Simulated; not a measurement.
Start from KNbO3 (space group P4mm, No. 99; a = 3.9920 Å, c = 4.2285 Å).

All numbers come from an electronic-structure code, PBE, PAW, cutoff 420 eV, no spin-orbit coupling, earlier PAW set.

Before the change:

- Band gap: 1.60 eV

The change: every lattice vector is stretched by 5.01 %; the atoms relax in the strained cell.

Task: What does the calculation give for the energy relative to the base and band gap after the change?

Result: The energy goes up by 97 meV/atom; the band gap shrinks by 0.26 eV (1.60 eV → 1.34 eV).

Whether these cells are dynamically stable was not tested. This is not the structure that KNbO3 has at room temperature and ambient pressure.
